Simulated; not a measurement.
Start from an 8-atom supercell of PbTe in the rock salt structure (space group Fm-3m, No. 225; a = 6.535 Å) at its relaxed geometry.

Calculations: r2SCAN (plane waves to 500 eV, PAW, without spin-orbit coupling), earlier PAW set.

Before the change:

| Property | Value |
|---|---|
| Pressure | 0.0 GPa |

Modification: one Pb atom is replaced by Te, atoms relaxed at fixed cell, starting from a slightly rattled geometry.

What does the calculation give for the pressure after the change?

The pressure goes from zero to -0.4 GPa.

The relaxation ended with the added Te still close to the centre of the Pb site, about 3.27 Å from its Te neighbours. A lower-energy structure with this atom off-centre was not ruled out, nor were other magnetic states, and either could change the pressure. The cell is small, so the values are those of an ordered compound at a high defect concentration; dilute-limit values will differ. The mesh was chosen for an insulator and is coarse for the gapless case. The defect cell is spin-polarised and ends with 0.5 μB, a fractional moment that hangs on the mesh and smearing.

The program is a code for electronic structure.
